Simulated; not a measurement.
Start from MoSe2 (space group P6_3/mmc, No. 194; a = 3.305 Å, c = 13.096 Å; layered, stacked along the Cartesian z axis).

Method: r2SCAN+rVV10, PAW, cutoff 500 eV, no spin-orbit coupling.

Carriers are added at fixed cell with a uniform background; the Fermi–Dirac width is that of 300 K.

One change was made to it. Results:

```csv
quantity,base,after
gap between the host's bands,0.99 eV,0.96 eV
Fermi level relative to the doped band's edge (positive inside the band; to 0.05 eV),–,+0.30 eV
gap character,"indirect, Γ → k = (0.188, 0.188, 0) in the run's primitive reciprocal basis","indirect, Γ → k = (0.188, 0.188, 0) in the run's primitive reciprocal basis"
```

**Question.** What was done to the base?
A. holes 3.0×10^21 cm⁻³
B. electrons 3.0×10^21 cm⁻³
C. holes 5.0×10^21 cm⁻³

**Answer.** B, electrons 3.0×10^21 cm⁻³. For comparison, the Fermi level from band edge in the other runs: holes 3.0×10^21 cm⁻³ gives +0.55 eV; holes 5.0×10^21 cm⁻³ gives +0.65 eV.

Charged cell with a jellium background: band edges are those of the host's band count, energies are not comparable with the neutral cell, and many-body gap narrowing is missing. No phonon test of stability was made.
